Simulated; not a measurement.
Functionals compared on the (100) surface of TaP in its 1x1 cell (cut with top plane 2 P + 2 Ta, bottom plane 2 P + 2 Ta), outermost plane spacing 1.67 Å in the ideal cut, in the program (plane waves, PAW). The structure was relaxed with PBE; the other rows are single points on it, each with its references at the same level. Cutoff 420 eV.

Model: 28-atom slab, P14Ta14, 10.0 Å thick at the start (thin: gaps and levels are the slab's own), 11x4x1 mesh, Fermi-Dirac 0.1 eV, dipole correction, all atoms relaxed; held to the start's symmetry, so lower structures may exist; no spin, no spin-orbit, no U. These notes are the PBE run's.

```csv
functional,surface energy (J/m²),work function of the top face (eV),rough cost of the single point
PBE,2.77,4.71,–
LDA,3.20,4.95,very roughly 4 core-minutes
PBEsol,3.08,4.78,around 4 core-minutes (rough)
RPBE,2.57,4.60,around 5 core-minutes (rough)
```

The program is an electronic-structure code.
